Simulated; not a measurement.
**A slab of composition Al8(O3F2)3 (23 atoms a cell, 8.6 Å from the lowest to the highest atom), a constructed model, named by its composition alone, at the in-plane lattice given**

These are HSE06, at the PBE geometry (plane waves to 420 eV, PAW) values and carry that method's errors.

Model: 23-atom slab, 6x6x1 mesh, Fermi-Dirac 0.025 eV, dipole correction, single point; on the structure that PBE left; no spin, no spin-orbit, no U.

End structure:

```xyz
23
Lattice="4.8050 0.0000 0.0000 -2.4025 4.1613 0.0000 0.0000 0.0000 28.0000" Properties=species:S:1:pos:R:3 pbc="T T T"
Al     0.0000     2.7742     8.9288
Al     2.4025     1.3871    11.0196
Al     0.0000     2.7742    11.5476
Al     0.0000     0.0000     9.2455
Al     0.0000     0.0000    13.1966
Al     0.0000     2.7742    15.4987
Al     0.0000     0.0000    15.8154
Al     2.4025     1.3871    13.7245
F      0.9543     4.0059     8.0787
F      3.2611     2.9848     8.0787
F      0.5896     1.3318     8.0787
O      0.9327     1.3871    12.3721
O      1.4853     2.7761    10.1789
O      3.1374     0.1142    12.3721
O     -0.7443     4.0596    10.1789
O      3.1374     2.6600    12.3721
O     -0.7410     1.4869    10.1789
F     -1.4482     2.9295    16.6655
O     -0.9172     4.1594    14.5653
F      0.5896     1.4423    16.6655
O      4.0640     1.2873    14.5653
F      0.8586     3.9507    16.6655
O      1.6582     2.8759    14.5653
```

```
Item                                                               Value
-----------------------------------------------  -----------------------
gap of the slab on its k-mesh                                    8.17 eV
highest filled level below the top vacuum level                 10.22 eV
cost                                             roughly 23 core-minutes
```
